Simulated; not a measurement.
# PBE against PBEsol: ZnGeP2, electrons 1.0×10^22 cm⁻³

Take ZnGeP2 in the chalcopyrite structure (space group I-42d, No. 122; a = 5.500 Å, c = 10.844 Å) as the base.

(Cell as relaxed with PBE.)

Levels (PAW): PBE (420 eV, spin-orbit coupling left out); PBEsol (420 eV, spin-orbit coupling left out).

Each level relaxes its own structure.

```
base                      PBE    PBEsol
-------------------  --------  --------
volume per atom      20.50 Å³  19.69 Å³
lattice parameter a   5.500 Å   5.424 Å
band gap              1.14 eV   1.07 eV
```

The change: electrons 1.0×10^22 cm⁻³, on a uniform background at fixed cell.

| quantity | PBE | PBEsol |
|---|---|---|
| Fermi level relative to the doped band's edge (positive inside the band; to 0.05 eV) | +0.65 eV | (withheld) |
| gap character | indirect, Γ → X | (withheld) |
| largest internal atomic displacement | 0.063 Å | (withheld) |
| gap between the host's bands | 0.88 eV | (withheld) |
| shift of the gap caused by the change | -0.26 eV | (withheld) |

Q: Predict the PBEsol column.

A: 
- Fermi level relative to the doped band's edge (positive inside the band; to 0.05 eV), PBEsol: +0.70 eV
- gap character, PBEsol: indirect, Γ → M–S (33 % along)
- largest internal atomic displacement, PBEsol: 0.050 Å
- gap between the host's bands, PBEsol: 0.84 eV
- shift of the gap caused by the change, PBEsol: -0.22 eV

PBE's Fermi level from band edge lies 0.05 eV below PBEsol's; they disagree on the gap character; PBE's largest internal atomic displacement lies 0.013 Å above PBEsol's; PBE's gap between the host's bands lies 0.04 eV above PBEsol's; PBE's shift of the gap caused by the change lies 0.04 eV below PBEsol's. Neither level is exact; PBEsol is the comparison here, not a measurement.

Charged cell with a jellium background: band edges are those of the host's band count, energies are not comparable with the neutral cell, and many-body gap narrowing is missing. Stability against distortions was not tested.
